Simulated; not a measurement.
Pd, response to strain

Take Pd in the fcc (Cu type) structure (space group Fm-3m, No. 225; a = 3.945 Å; relaxed with 0.1 eV smearing) as the base. Axes: x, y, z lie along the cube axes.

Strains are applied to the cell and any free atomic positions relax; under biaxial strain the out-of-plane vector relaxes too.

Calculations: PBE, PAW, 420 eV (spin-orbit coupling left out).

```csv
"biaxial strain, plane normal [001], relaxed out of plane (%)",out-of-plane strain (%)
-3,4.38
-2.5,3.65
-2,?
-1.5,2.20
-1,1.46
-0.5,0.74
0,0.00
```

Question: Fit ε⊥ = −νε + γε² (strains in %) to the rows shown and predict the withheld row.

Answer: Least squares on the printed values gives ν = 1.47 (the biaxial Poisson response) and γ = -0.003 (largest residual 0.01 %); this predicts 2.93 %, and the run gives 2.93 %, in agreement.

No phonon test of stability was made. All final runs are without spin polarisation.
